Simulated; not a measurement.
# PbTiO3, pressure series

The reference is PbTiO3 in the cubic perovskite structure (space group Pm-3m, No. 221).

```xyz
5
Lattice="3.9195 0.0000 0.0000 0.0000 3.9195 0.0000 0.0000 0.0000 3.9195" Properties=species:S:1:pos:R:3 pbc="T T T"
Pb     0.0000     0.0000     0.0000
Ti     1.9598     1.9598     1.9598
O      0.0000     1.9598     1.9598
O      1.9598     1.9598     0.0000
O      1.9598     0.0000     1.9598
```

Cell and atoms are relaxed at each pressure.

Level of theory: Kohn–Sham DFT with the PBEsol functional, run with PAW and 420 eV plane waves, scalar-relativistic without spin-orbit coupling, earlier PAW set.

```json
[
 {"case": "base", "width of the top valence band": "1.33 eV", "hole mass": "0.22 mₑ along k, 0.74 mₑ across (at X)", "shortest interatomic distance": "1.960 Å"},
 {"case": "pressure −2 GPa", "width of the top valence band": "1.30 eV", "hole mass": "0.22 mₑ along k, 0.74 mₑ across (at X)", "shortest interatomic distance": "1.967 Å"},
 {"case": "pressure −1 GPa", "width of the top valence band": "1.31 eV", "hole mass": "0.22 mₑ along k, 0.75 mₑ across (at X)", "shortest interatomic distance": "1.963 Å"},
 {"case": "pressure 0.9 GPa", "width of the top valence band": "1.35 eV", "hole mass": "0.22 mₑ along k, 0.74 mₑ across (at X)", "shortest interatomic distance": "1.957 Å"},
 {"case": "pressure 2.1 GPa", "width of the top valence band": "1.37 eV", "hole mass": "0.21 mₑ along k, 0.74 mₑ across (at X)", "shortest interatomic distance": "1.953 Å"},
 {"case": "pressure 4.5 GPa", "width of the top valence band": "1.41 eV", "hole mass": "0.22 mₑ along k, 0.82 mₑ across (at X)", "shortest interatomic distance": "1.945 Å"},
 {"case": "pressure 9 GPa", "width of the top valence band": "1.47 eV", "hole mass": "0.20 mₑ along k, 0.73 mₑ across (at X)", "shortest interatomic distance": "1.932 Å"},
 {"case": "pressure 15 GPa", "width of the top valence band": "1.56 eV", "hole mass": "0.20 mₑ along k, 0.72 mₑ across (at X)", "shortest interatomic distance": "1.916 Å"},
 {"case": "pressure 22.5 GPa", "width of the top valence band": "1.67 eV", "hole mass": "–", "shortest interatomic distance": "1.898 Å"},
 {"case": "pressure 30 GPa", "width of the top valence band": "1.76 eV", "hole mass": "0.18 mₑ along k, 0.70 mₑ across (at X)", "shortest interatomic distance": "1.883 Å"}
]
```

Spin-orbit coupling, missing from the scalar runs, can matter with Pb. The levels and masses belong to the bands next to the band gap. Load acts through the strain it causes; cell and atoms are relaxed under it. Effective masses come from finite differences of ±0.01 Å⁻¹. Along k means along the line from Γ to the band edge. Whether these cells are dynamically stable was not tested. Competing high-pressure phases were not computed. All final runs are without spin polarisation. Many cubic perovskites are stable only at high temperature; tilts and polar distortions were not tested. This is not the structure that PbTiO3 has at room temperature and ambient pressure.
